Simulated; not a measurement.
We consider BaBrF (P4/nmm, No. 129, 6 atoms in the cell; start mp-23070), described by PBEsol (PAW).

Run with plane-wave cutoff 500 eV, 10×10×6 k mesh (along the axes of the cell as run), Fermi–Dirac smearing 0.05 eV, scalar-relativistic PAW data made under PBE.

Cell (relaxed at this level):

Space group P4/nmm, origin choice 1 (No. 129); a = 4.458 Å, b = 4.458 Å, c = 7.387 Å, α = 90.00°, β = 90.00°, γ = 90.00°

```tsv
atom	site	symmetry	x	y	z
Ba	2c	4mm	0.5000	0.0000	0.1919
Br	2c	4mm	0.0000	0.5000	0.3517
F	2a	-4m2	0.0000	0.0000	0.0000
```

Question: What does this level give for the band gap?

Answer: 
- band gap = 4.67 eV (on the SCF k mesh)

Note: the relaxation could not lower the start's symmetry, so the cell can be a saddle point above a distorted one.

Spin–orbit coupling is not included.

Cost on a shared machine: about 3 core-minutes (a rough figure).

A start named mp-… is a Materials Project structure, which need not be a measured phase.
